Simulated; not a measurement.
# Fermi-surface data of Sr$_{3}$Al$_{2}$Ge$_{2}$ (Immm)

Given:

```yaml
crystal:
  lattice:
    - [-2.10381, 2.38933, 9.57202]
    - [2.10381, -2.38933, 9.57202]
    - [2.10381, 2.38933, -9.57202]
  atoms:
    - { symbol: Sr, position: [0.81512, 0.31512, 0.50000] }
    - { symbol: Sr, position: [0.18488, 0.68488, 0.50000] }
    - { symbol: Sr, position: [0.00000, 0.00000, 0.00000] }
    - { symbol: Al, position: [0.43345, 0.43345, 0.00000] }
    - { symbol: Al, position: [0.56655, 0.56655, 0.00000] }
    - { symbol: Ge, position: [0.35899, 0.85899, 0.50000] }
    - { symbol: Ge, position: [0.64101, 0.14101, 0.50000] }
```

Level of theory: PBEsol, rigid bands (plane waves, PAW, scalar-relativistic). Cell: cell and atoms relaxed with PBEsol.

The density of states at the Fermi level is 1.99 states/(eV·cell), both spins and the bare Sommerfeld coefficient comes out as 0.67 mJ/(mol of atoms·K²). The drude plasma energy comes out as 3.1 (x), 2.5 (y), 0.86 (z) eV. The root-mean-square Fermi velocity comes out as 4.5e5 m/s and the resistivity times τ is 51 (x), 77 (y), 670 (z) ×10⁻²² Ω·m·s.

A metal at this level (no band gap); rigid bands, thermally averaged at 300 K, both spins. Spin-orbit coupling is left out. τ is one relaxation time for all states.

Computed structure with no diffraction record at hand here (it may be known, metastable or hypothetical): Sr3Al2Ge2 (Immm).
